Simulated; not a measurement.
A working input for Cr₂O₃ (R-3c, 10 atoms in the cell) (DFT, PBE, plane waves, PAW files):

Input:
```yaml
# Cr2O3
crystal:
  lattice:
    - [2.464342, 1.422788, 4.437024]
    - [-2.464342, 1.422788, 4.437024]
    - [0.000000, -2.845577, 4.437024]
  atoms:
    - { symbol: Cr, position_ang: [-0.000000, -0.000000, 4.656879], spin: 3.0 }
    - { symbol: Cr, position_ang: [-0.000000, -0.000001, 8.654193], spin: 3.0 }
    - { symbol: Cr, position_ang: [0.000000, -0.000000, 1.998657], spin: 3.0 }
    - { symbol: Cr, position_ang: [0.000000, -0.000001, 11.312415], spin: 3.0 }
    - { symbol: O, position_ang: [0.743480, -1.557833, 7.764792] }
    - { symbol: O, position_ang: [-0.743480, 1.557832, 5.546280] }
    - { symbol: O, position_ang: [0.977383, 1.422788, 7.764792] }
    - { symbol: O, position_ang: [-0.977383, -1.422789, 5.546280] }
    - { symbol: O, position_ang: [-1.720862, 0.135043, 7.764792] }
    - { symbol: O, position_ang: [1.720862, -0.135044, 5.546280] }
basis:
  ecutwfc: 420.0 eV
kpoints:
  mp_grid: { grid: [4, 4, 4] }
hamiltonian:
  xc: pbe
  pseudopotentials: { paw: { folder: ./paw }, kind: paw }
magnetization:
  spin_polarized: true
scf:
  occupations: { method: fermi_dirac, width: 0.1 eV }
output:
  forces: true
  eigenvalues: true
  stress: true
```

The run converged in 11 iterations: free energy E − TS (on the zero of these files) -16919.8196 eV; pressure 15.99 GPa; largest force (vector length) 0.264 eV/Å; size of the cell's spin moment 11.98 μB. Each of these slips is then made, one at a time:

(1)
```diff
+  max_iter: 40
+  convergence: { dr2_threshold: 1.0e-22 eV }
```

(2)
```diff
+total_charge: 2.0
```

Predict the outcome of each change.


(1) A threshold far tighter than needed, beside a limit on iterations. The run ended unconverged after 40 iterations.
```
did not converge after 40 iterations: dr2 = 3.44e-19 (threshold 1.00e-22), under the density mixer `msr1`, which `scf.mixing.algorithm: auto` chose by the deck's other keys (type `scf.mixing.algorithm: msr1` to keep it); raise `scf.max_iter`, which need not help a stalled SCF, or adjust the mixing (`scf.mixing`) or, under a smearing, its width (`sc [...]
```

(2) An unintended net charge: two electrons are missing from the cell, and a uniform background balances the charge, so the pressure depends on the convention for the average potential. The run converged in 11 iterations without an error; against the sound input the pressure goes from 15.99 to 14.29 GPa, the largest force goes from 0.264 to 0.775 eV/Å and the size of the net moment goes from 1.20 to 1.00 μB/atom.

The starting cell comes from a database of computed structures (which also holds hypothetical and non-ambient phases and stackings), without a prior relaxation at this level. Its lattice was rescaled by a random factor within 2.5 % of one. The magnetic order is ferromagnetic, as typed in the start, whereas real Cr₂O₃ is antiferromagnetic; other orders were not searched systematically. The program warned that, by what it read of turns of the moments, another magnetic order lies lower. In the base run, with a pressure of about 16 GPa the cell is away from its equilibrium volume at this level. The program's pressure includes its estimate of the finite-basis (Pulay) stress.

Left out of this page: 3 runs of the series outside the window shown, repeating another row's setting, or not comparable; 1 run of the series held back from this collection.
